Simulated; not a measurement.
A (10,0) blue phosphorus nanotube, off equilibrium:

```xyz
40
Lattice="23.0000 0.0000 0.0000 0.0000 23.0000 0.0000 0.0000 0.0000 5.6811" Properties=species:S:1:pos:R:3 pbc="T T T"
P     16.1003    11.5000     3.7874
P     17.0544    13.3048     4.7343
P     17.3403    11.5000     1.8937
P     15.2217    14.2040     3.7874
P     14.9328    16.2249     4.7343
P     15.8751    12.9216     0.9468
P     16.2249    14.9328     1.8937
P     12.9216    15.8751     3.7874
P     11.5000    17.3403     4.7343
P     14.2040    15.2217     0.9468
P     13.3048    17.0544     1.8937
P     10.0784    15.8751     3.7874
P      8.0672    16.2249     4.7343
P     11.5000    16.1003     0.9468
P      9.6952    17.0544     1.8937
P      7.7783    14.2040     3.7874
P      5.9456    13.3048     4.7343
P      8.7960    15.2217     0.9468
P      6.7751    14.9328     1.8937
P      6.8997    11.5000     3.7874
P      5.9456     9.6952     4.7343
P      7.1249    12.9216     0.9468
P      5.6597    11.5000     1.8937
P      7.7783     8.7960     3.7874
P      8.0672     6.7751     4.7343
P      7.1249    10.0784     0.9468
P      6.7751     8.0672     1.8937
P     10.0784     7.1249     3.7874
P     11.5000     5.6597     4.7343
P      8.7960     7.7783     0.9468
P      9.6952     5.9456     1.8937
P     12.9216     7.1249     3.7874
P     14.9328     6.7751     4.7343
P     11.5000     6.8997     0.9468
P     13.3048     5.9456     1.8937
P     15.2217     8.7960     3.7874
P     17.0544     9.6952     4.7343
P     14.2040     7.7783     0.9468
P     16.2249     8.0672     1.8937
P     15.8751    10.0784     0.9468
```

Computed with PBE (plane waves to 420 eV, PAW). Mesh 1×1×6. No spin polarisation. One-dimensional cell, images about 11 Å apart. A hypothetical model, rolled from the flat sheet. Fermi–Dirac width 0.02 eV.

Question: What forces act on the atoms (eV/Å, in the order given)?

Answer: 
```json
[
 {"atom": "P1", "Fx": "-0.114", "Fy": "0.000", "Fz": "-0.148"},
 {"atom": "P2", "Fx": "0.352", "Fy": "0.114", "Fz": "0.148"},
 {"atom": "P3", "Fx": "0.370", "Fy": "0.000", "Fz": "0.148"},
 {"atom": "P4", "Fx": "-0.092", "Fy": "-0.067", "Fz": "-0.148"},
 {"atom": "P5", "Fx": "0.217", "Fy": "0.299", "Fz": "0.148"},
 {"atom": "P6", "Fx": "-0.108", "Fy": "-0.035", "Fz": "-0.148"},
 {"atom": "P7", "Fx": "0.299", "Fy": "0.217", "Fz": "0.148"},
 {"atom": "P8", "Fx": "-0.035", "Fy": "-0.108", "Fz": "-0.148"},
 {"atom": "P9", "Fx": "0.000", "Fy": "0.370", "Fz": "0.148"},
 {"atom": "P10", "Fx": "-0.067", "Fy": "-0.092", "Fz": "-0.148"},
 {"atom": "P11", "Fx": "0.114", "Fy": "0.352", "Fz": "0.148"},
 {"atom": "P12", "Fx": "0.035", "Fy": "-0.108", "Fz": "-0.148"},
 {"atom": "P13", "Fx": "-0.217", "Fy": "0.299", "Fz": "0.148"},
 {"atom": "P14", "Fx": "0.000", "Fy": "-0.114", "Fz": "-0.148"},
 {"atom": "P15", "Fx": "-0.114", "Fy": "0.352", "Fz": "0.148"},
 {"atom": "P16", "Fx": "0.092", "Fy": "-0.067", "Fz": "-0.148"},
 {"atom": "P17", "Fx": "-0.352", "Fy": "0.114", "Fz": "0.148"},
 {"atom": "P18", "Fx": "0.067", "Fy": "-0.092", "Fz": "-0.148"},
 {"atom": "P19", "Fx": "-0.299", "Fy": "0.217", "Fz": "0.148"},
 {"atom": "P20", "Fx": "0.114", "Fy": "0.000", "Fz": "-0.148"},
 {"atom": "P21", "Fx": "-0.352", "Fy": "-0.114", "Fz": "0.148"},
 {"atom": "P22", "Fx": "0.108", "Fy": "-0.035", "Fz": "-0.148"},
 {"atom": "P23", "Fx": "-0.370", "Fy": "0.000", "Fz": "0.148"},
 {"atom": "P24", "Fx": "0.092", "Fy": "0.067", "Fz": "-0.148"},
 {"atom": "P25", "Fx": "-0.217", "Fy": "-0.299", "Fz": "0.148"},
 {"atom": "P26", "Fx": "0.108", "Fy": "0.035", "Fz": "-0.148"},
 {"atom": "P27", "Fx": "-0.299", "Fy": "-0.217", "Fz": "0.148"},
 {"atom": "P28", "Fx": "0.035", "Fy": "0.108", "Fz": "-0.148"},
 {"atom": "P29", "Fx": "0.000", "Fy": "-0.370", "Fz": "0.148"},
 {"atom": "P30", "Fx": "0.067", "Fy": "0.092", "Fz": "-0.148"},
 {"atom": "P31", "Fx": "-0.114", "Fy": "-0.352", "Fz": "0.148"},
 {"atom": "P32", "Fx": "-0.035", "Fy": "0.108", "Fz": "-0.148"},
 {"atom": "P33", "Fx": "0.217", "Fy": "-0.299", "Fz": "0.148"},
 {"atom": "P34", "Fx": "0.000", "Fy": "0.114", "Fz": "-0.148"},
 {"atom": "P35", "Fx": "0.114", "Fy": "-0.352", "Fz": "0.148"},
 {"atom": "P36", "Fx": "-0.092", "Fy": "0.067", "Fz": "-0.148"},
 {"atom": "P37", "Fx": "0.352", "Fy": "-0.114", "Fz": "0.148"},
 {"atom": "P38", "Fx": "-0.067", "Fy": "0.092", "Fz": "-0.148"},
 {"atom": "P39", "Fx": "0.299", "Fy": "-0.217", "Fz": "0.148"},
 {"atom": "P40", "Fx": "-0.108", "Fy": "0.035", "Fz": "-0.148"}
]
```
